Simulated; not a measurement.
Start of a relaxation of (Sr,Ba)TiO3 alloy cell Ba7SrTi8O24 (perovskite start), prepared with a machine-learned potential:

```yaml
crystal:
  lattice:
    - [8.10097, 0.01338, -0.00212]
    - [0.01358, 8.22078, 0.00122]
    - [-0.00211, 0.00122, 8.01533]
  atoms:
    - { symbol: Sr, position: [0.99250, 0.98450, 0.99843] }
    - { symbol: Ba, position: [0.99534, 0.99245, 0.49929] }
    - { symbol: Ba, position: [0.99601, 0.49271, 0.99909] }
    - { symbol: Ba, position: [0.99616, 0.49311, 0.49911] }
    - { symbol: Ba, position: [0.49505, 0.99241, 0.99869] }
    - { symbol: Ba, position: [0.49502, 0.99327, 0.49903] }
    - { symbol: Ba, position: [0.49639, 0.49297, 0.99906] }
    - { symbol: Ba, position: [0.49614, 0.49179, 0.49880] }
    - { symbol: Ti, position: [0.23691, 0.23494, 0.24958] }
    - { symbol: Ti, position: [0.23557, 0.23497, 0.75343] }
    - { symbol: Ti, position: [0.23633, 0.73856, 0.24337] }
    - { symbol: Ti, position: [0.25591, 0.73756, 0.74527] }
    - { symbol: Ti, position: [0.74109, 0.23451, 0.24342] }
    - { symbol: Ti, position: [0.73932, 0.23493, 0.74666] }
    - { symbol: Ti, position: [0.73839, 0.73786, 0.25315] }
    - { symbol: Ti, position: [0.75778, 0.73860, 0.75476] }
    - { symbol: O, position: [0.25236, 0.25588, 0.99888] }
    - { symbol: O, position: [0.25167, 0.25397, 0.49834] }
    - { symbol: O, position: [0.24461, 0.75971, 0.00141] }
    - { symbol: O, position: [0.24690, 0.75738, 0.50183] }
    - { symbol: O, position: [0.75587, 0.25425, 0.00090] }
    - { symbol: O, position: [0.75461, 0.25375, 0.50182] }
    - { symbol: O, position: [0.75150, 0.76010, 0.99719] }
    - { symbol: O, position: [0.74913, 0.75773, 0.49684] }
    - { symbol: O, position: [0.24780, 0.01126, 0.24646] }
    - { symbol: O, position: [0.24383, 0.01140, 0.75408] }
    - { symbol: O, position: [0.24963, 0.51395, 0.24847] }
    - { symbol: O, position: [0.24900, 0.51315, 0.74986] }
    - { symbol: O, position: [0.75592, 0.01089, 0.24413] }
    - { symbol: O, position: [0.75194, 0.01108, 0.75283] }
    - { symbol: O, position: [0.75213, 0.51350, 0.24901] }
    - { symbol: O, position: [0.75077, 0.51396, 0.75039] }
    - { symbol: O, position: [0.00644, 0.25317, 0.24717] }
    - { symbol: O, position: [0.00537, 0.25369, 0.75244] }
    - { symbol: O, position: [0.00386, 0.75875, 0.24576] }
    - { symbol: O, position: [0.99340, 0.75871, 0.75300] }
    - { symbol: O, position: [0.50887, 0.25278, 0.24858] }
    - { symbol: O, position: [0.50731, 0.25320, 0.75022] }
    - { symbol: O, position: [0.50500, 0.75604, 0.24842] }
    - { symbol: O, position: [0.49269, 0.75595, 0.75016] }
```

Method: PBE (plane waves to 420 eV, PAW). No spin–orbit coupling; the runs are not spin-polarised. Its k-point mesh 3×3×3, Fermi–Dirac width 0.01 eV.

Held fixed: nothing of the cell; free forces relaxed under 0.03 eV/Å.

Problem. What does it relax into, and how much energy is released?

Solution. The energy falls by 0.044 eV, and the end has space group P1.

```yaml
crystal:
  lattice:
    - [8.06683, 0.01518, -0.00095]
    - [0.01532, 8.24248, 0.00175]
    - [-0.00095, 0.00174, 7.95936]
  atoms:
    - { symbol: Sr, position: [0.99255, 0.98487, 0.99884] }
    - { symbol: Ba, position: [0.99525, 0.99363, 0.49926] }
    - { symbol: Ba, position: [0.99721, 0.49366, 0.99933] }
    - { symbol: Ba, position: [0.99732, 0.49403, 0.49912] }
    - { symbol: Ba, position: [0.49510, 0.99358, 0.99857] }
    - { symbol: Ba, position: [0.49511, 0.99421, 0.49891] }
    - { symbol: Ba, position: [0.49725, 0.49404, 0.99908] }
    - { symbol: Ba, position: [0.49701, 0.49255, 0.49885] }
    - { symbol: Ti, position: [0.23673, 0.23351, 0.24950] }
    - { symbol: Ti, position: [0.23589, 0.23353, 0.75313] }
    - { symbol: Ti, position: [0.23597, 0.73780, 0.24322] }
    - { symbol: Ti, position: [0.25638, 0.73674, 0.74495] }
    - { symbol: Ti, position: [0.74062, 0.23344, 0.24339] }
    - { symbol: Ti, position: [0.73965, 0.23373, 0.74654] }
    - { symbol: Ti, position: [0.73793, 0.73697, 0.25324] }
    - { symbol: Ti, position: [0.75817, 0.73728, 0.75453] }
    - { symbol: O, position: [0.25308, 0.25609, 0.99891] }
    - { symbol: O, position: [0.25239, 0.25379, 0.49853] }
    - { symbol: O, position: [0.24519, 0.75927, 0.00113] }
    - { symbol: O, position: [0.24708, 0.75776, 0.50170] }
    - { symbol: O, position: [0.75554, 0.25499, 0.00101] }
    - { symbol: O, position: [0.75464, 0.25368, 0.50176] }
    - { symbol: O, position: [0.75119, 0.75919, 0.99736] }
    - { symbol: O, position: [0.74922, 0.75770, 0.49719] }
    - { symbol: O, position: [0.24719, 0.01133, 0.24628] }
    - { symbol: O, position: [0.24417, 0.01166, 0.75362] }
    - { symbol: O, position: [0.24953, 0.51460, 0.24899] }
    - { symbol: O, position: [0.24829, 0.51388, 0.74970] }
    - { symbol: O, position: [0.75506, 0.01121, 0.24453] }
    - { symbol: O, position: [0.75227, 0.01154, 0.75326] }
    - { symbol: O, position: [0.75099, 0.51391, 0.24906] }
    - { symbol: O, position: [0.74966, 0.51448, 0.74984] }
    - { symbol: O, position: [0.00629, 0.25356, 0.24799] }
    - { symbol: O, position: [0.00538, 0.25391, 0.75175] }
    - { symbol: O, position: [0.00348, 0.75817, 0.24594] }
    - { symbol: O, position: [0.99341, 0.75796, 0.75259] }
    - { symbol: O, position: [0.50815, 0.25235, 0.24903] }
    - { symbol: O, position: [0.50710, 0.25278, 0.75024] }
    - { symbol: O, position: [0.50464, 0.75612, 0.24849] }
    - { symbol: O, position: [0.49245, 0.75592, 0.74999] }
```
